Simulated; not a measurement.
Consider BP in the zinc blende structure (space group F-43m, No. 216; a = 4.548 Å).

(Cell as relaxed with PBE.)

Levels (PAW, earlier PAW set): PBE (420 eV, without spin-orbit coupling); r2SCAN (500 eV, no spin-orbit coupling).

Each level relaxes its own structure.

```json
[
 {"base": "volume per atom", "PBE": "11.76 Å³", "r2SCAN": "11.67 Å³"},
 {"base": "lattice parameter a", "PBE": "4.548 Å", "r2SCAN": "4.536 Å"},
 {"base": "band gap", "PBE": "1.25 eV", "r2SCAN": "1.41 eV"}
]
```

One thing is altered: full substitution P → Al; the structure is relaxed again.

```json
[
 {"quantity": "shortest interatomic distance", "PBE": "2.160 Å", "r2SCAN": "(withheld)"},
 {"quantity": "band gap", "PBE": "zero", "r2SCAN": "(withheld)"}
]
```

Question: Given the PBE results, estimate those of r2SCAN.

Answer: 
- shortest interatomic distance, r2SCAN: 2.156 Å
- band gap, r2SCAN: zero

PBE's shortest interatomic distance lies 0.004 Å above r2SCAN's (0.2 %); the two agree on the band gap. Neither level is exact; r2SCAN is the comparison here, not a measurement.

No phonon test of stability was made. As relaxed here, AlB is a hypothetical phase, not in the database extracts checked. The final runs are not spin-polarised.
